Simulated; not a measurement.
Results of PBEsol (plane waves, PAW) for MgSe (P6₃mc, No. 186, 4 atoms in the cell; start mp-1018040; another space group than a measured phase of this formula).

Run with plane-wave cutoff 520 eV, 12×12×6 k mesh (along the axes of the cell as run), Fermi–Dirac smearing 0.01 eV, scalar-relativistic PAW data made under PBE.

Cell (relaxed with PBEsol):

```cif
data_Mg2Se2
_chemical_formula_sum 'Mg2 Se2'
_space_group_name_H-M_alt 'P 1'
_space_group_IT_number 1
_cell_length_a 4.21934
_cell_length_b 4.21934
_cell_length_c 6.78460
_cell_angle_alpha 90.000
_cell_angle_beta 90.000
_cell_angle_gamma 120.000
loop_
_space_group_symop_operation_xyz
  'x, y, z'
loop_
_atom_site_label
_atom_site_type_symbol
_atom_site_fract_x
_atom_site_fract_y
_atom_site_fract_z
_atom_site_occupancy
Mg1 Mg 0.66667 0.33333 0.49766 1
Mg2 Mg 0.33333 0.66667 0.99766 1
Se1 Se 0.66667 0.33333 0.87734 1
Se2 Se 0.33333 0.66667 0.37734 1
```

What does this level give for the band gap?


band gap: 2.52 eV (direct)

Spin–orbit coupling is not included.

The computed numbers hold no vibrational or temperature effects.

Computing time: about 28 core-seconds (a rough figure).

A start named mp-… is a Materials Project structure, which need not be a measured phase.
